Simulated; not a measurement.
The reference is GaP in the zinc blende structure (space group F-43m, No. 216).

```
GaP
1.0
    0.00000     2.75322     2.75322
    2.75322     0.00000     2.75322
    2.75322     2.75322     0.00000
P Ga
1 1
Direct
  0.75000   0.75000   0.75000
  0.00000   0.00000   0.00000
```

Cartesian axes are those of the cell as printed.

The values are results of Kohn–Sham DFT with the PBE functional, run with PAW and 420 eV plane waves, no spin-orbit coupling, earlier PAW set, not measurements.

For the base:

- Valence-band top at Γ = 0.00, 0.00, 0.00 eV
- Electron mass = 0.10 mₑ (at Γ)
- Band gap = 1.58 eV
- Gap character = direct at Γ

Modification: tensile biaxial strain of 1.83 % in the plane normal to [111], as in epitaxy on a mismatched substrate; the out-of-plane cell vector and the atoms relax.

Question: What happens to the energy relative to the base?

Answer: The energy increases by 7.6 meV/atom.

Question: Estimate the effect on the valence-band top at Γ.

Answer: The valence-band top at Γ (three highest levels, from the VBM) goes from 0.00, 0.00, 0.00 eV to 0.00, -0.15, -0.15 eV.

Question: Predict the new electron mass.

Answer: The electron mass becomes 1.8 mₑ along k, 0.13 mₑ across (at L) (base: 0.10 mₑ (at Γ)).

Question: What does the calculation give for the band gap after the change?

Answer: The band gap falls by 0.42 eV (1.58 eV → 1.16 eV).

Question: How does this affect the gap character?

Answer: The gap character becomes indirect, Γ → T (base: direct at Γ).

Masses are band curvatures over ±0.01 Å⁻¹ around the edge. Along k means along the line from Γ to the band edge. No phonon test of stability was made. The real GaP has an indirect gap at ambient pressure; PBE orders its close-lying valleys differently. Labels are those of the standard path for the cell's own space group.
